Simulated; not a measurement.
System: cubic perovskite RbZnF₃. Method: r²SCAN (PAW).

Settings: plane-wave cutoff 560 eV, 8×8×8 k mesh, Fermi–Dirac smearing 0.01 eV, scalar-relativistic PAW data made under PBE.

Energies at three volumes about the minimum:

```tsv
V (Å³/atom)	E − E_lowest (meV/atom)
13.578	1.50
13.855	0.00
14.132	1.39
```

Task: Fit a parabola by hand: where is the minimum, what lattice constant follows, and what is the bulk modulus?

Result: Slopes: (0.00 − 1.50)/(13.855 − 13.578) = -5.415 and (1.39 − 0.00)/(14.132 − 13.855) = 5.018 meV/Å³. Curvature E″ = 2 × (5.018 − (-5.415))/(14.132 − 13.578) = 37.664 meV/Å⁶. From the middle of the first interval, the slope vanishes at V0 = 13.7165 − (-5.415)/37.664 = 13.860 Å³/atom. B = V0 E″ = 13.860 × 37.664 meV/Å³ × 0.1602 GPa per meV/Å³ = 83.6 GPa. With 5 atoms in the cube, a = (5 × 13.860)^(1/3) = 4.108 Å. The full Birch–Murnaghan fit to all volumes gives V0 = 13.854 Å³/atom and B0 = 83.3 GPa.

Measured, for comparison: equilibrium volume per atom 14.01 Å³/atom (temperature not stated, not corrected to a static lattice; as tabulated in Moreira and Dias (2007), arXiv:cond-mat/0703451). Computed (rounded) less measured: equilibrium volume per atom -1.1 %. A static lattice is as a rule a little smaller and stiffer than an uncorrected measurement, which can account for part of this.
